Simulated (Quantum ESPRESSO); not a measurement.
A self-consistent single point of GaSe (P6_3/mmc, 8 atoms in the cell) with Quantum ESPRESSO.

Computed with revPBE, GBRV 1.5 ultrasoft (PBE) pseudopotentials (plane waves; Quantum ESPRESSO).

```xyz
8
Lattice="3.7726 0.0000 0.0000 -1.8863 3.2671 0.0000 0.0000 0.0000 16.5256" Properties=species:S:1:pos:R:3 pbc="T T T"
Ga     0.0000     2.1781     2.9108
Ga     1.8863     1.0890    13.6148
Ga     1.8863     1.0890    11.1736
Ga     0.0000     2.1781     5.3520
Se     0.0000     2.1781    10.0167
Se     1.8863     1.0890     6.5089
Se     1.8863     1.0890     1.7539
Se     0.0000     2.1781    14.7717
```

Reference input (self-consistent single point, DFT, revPBE, plane waves, GBRV 1.5 ultrasoft (PBE) pseudopotentials): ecutwfc = 50 Ry; ecutrho = 250 Ry; occupations = fixed; input_dft = revpbe; potentials = {Ga: ga_pbe_v1.4.uspp.F.UPF, Se: se_pbe_v1.uspp.F.UPF}; K_POINTS = automatic 4 4 1 0 0 0; nbnd = 52; conv_thr = 1e-09 Ry; mixing_beta = 0.5. This run's input differs from it in these lines:

```diff
@@ -21,3 +21,2 @@
 &electrons
- conv_thr = 1.0d-9
  mixing_beta = 0.5
```

Log, with long lists cut:

```
     Self-consistent Calculation

     iteration #  1     ecut=    50.00 Ry     beta= 0.50

     total energy              =   -1829.54508183 Ry
     estimated scf accuracy    <      16.24036339 Ry

     iteration #  2     ecut=    50.00 Ry     beta= 0.50

     total energy              =   -1835.50783094 Ry
     estimated scf accuracy    <       5.68982782 Ry

     iteration #  3     ecut=    50.00 Ry     beta= 0.50

     total energy              =   -1836.49990325 Ry
     estimated scf accuracy    <       0.92942601 Ry

   [... 4 blocks of this kind left out ...]

     iteration #  8     ecut=    50.00 Ry     beta= 0.50

     total energy              =   -1836.60686930 Ry
     estimated scf accuracy    <       0.00003997 Ry

     iteration #  9     ecut=    50.00 Ry     beta= 0.50
     End of self-consistent calculation

     highest occupied, lowest unoccupied level (ev):     6.2523    7.3983

!    total energy              =   -1836.60687817 Ry
     estimated scf accuracy    <       0.00000073 Ry

     convergence has been achieved in   9 iterations

     Forces acting on atoms (cartesian axes, Ry/au):

     atom    1 type  1   force =     0.00000000   -0.00000000    0.00381943
     atom    2 type  1   force =     0.00000000    0.00000000   -0.00381943
     atom    3 type  1   force =     0.00000000    0.00000000    0.00381943
     atom    4 type  1   force =     0.00000000    0.00000000   -0.00381943
     atom    5 type  2   force =    -0.00000000    0.00000000   -0.01068559
     atom    6 type  2   force =    -0.00000000   -0.00000000    0.01068559
   [... lines left out ...]

     Total force =     0.022695     Total SCF correction =     0.002199

          total   stress  (Ry/bohr**3)                   (kbar)     P=       36.02
   0.00026032   0.00000000   0.00000000           38.29        0.00        0.00
   0.00000000   0.00026032   0.00000000            0.00       38.29        0.00
   0.00000000   0.00000000   0.00021394            0.00        0.00       31.47

   JOB DONE.
```

The run converged in 9 iterations. Against the reference run the free energy hardly moves (within 1 meV/atom), the pressure goes from 3.75 to 3.60 GPa, the largest force moves little (0.273 to 0.275 eV/Å) and the gap on the mesh stays at 1.146 eV.

The starting cell comes from a database of computed structures (which also holds hypothetical and non-ambient phases and stackings), without a prior relaxation at this level. With a pressure of about 4 GPa the cell is away from its equilibrium volume at this level.

Cost on one core of a shared machine: roughly 50 s.
